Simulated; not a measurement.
Mg2Ge under a change: uniaxial strain ε_zz = +2.00 %

Take Mg2Ge in the anti-fluorite structure (space group Fm-3m, No. 225; a = 6.3644 Å) as the base. Axes: x, y, z lie along the cube axes.

The change: uniaxial strain ε_zz = +2.00 %, all other strain components held at zero; the atoms relax in the strained cell.

Method: PBEsol, PAW, cutoff 420 eV, no spin-orbit coupling. k-mesh 13×13×13 (Γ-centred); smearing 0.05 eV (Fermi–Dirac).

The volume per atom rises by 0.43 Å³ to 21.91 Å³ and the energy goes up by 2.9 meV/atom. The pressure (mean of the normal stresses, compression positive) goes from zero to -1.0 GPa and the band gap changes from 0.08 eV to zero. The valley order (the lowest conduction-band minima on the path, energy above the VBM, named in the base's zone) goes from X along ⟨100⟩ 0.08 eV; Γ 1.03 eV; L along ⟨111⟩ 1.03 eV to X along [100] 0.04 eV; X along [001] 0.13 eV; Γ 0.89 eV; L along [1-11] 0.91 eV and the stress (xx, yy, zz, yz, xz, xy; compression positive) amounts to (-0.4, -0.4, -2.2, 0.0, 0.0, 0.0) GPa (rough).

Final structure:

```
Mg2Ge
1.0
    0.00000     3.18222     3.24586
    3.18222     0.00000     3.24586
    3.18222     3.18222     0.00000
Mg Ge
2 1
Direct
  0.25000   0.25000   0.25000
  0.75000   0.75000   0.75000
  0.00000   0.00000   0.00000
```

Cost of the whole job for the changed cell (relaxation, final SCF and bands): very roughly 28 core-seconds.

Without a gap, meshes like the base's 13×13×13 leave anisotropic stresses uncertain by several tenths of a GPa, and small strain energies with them. Whether these cells are dynamically stable was not tested. The final runs are not spin-polarised. Gaps under 0.05 eV, about the width of the smearing, are given as zero. A zero or small gap of Mg2Ge can be the functional's error rather than a property of the material.
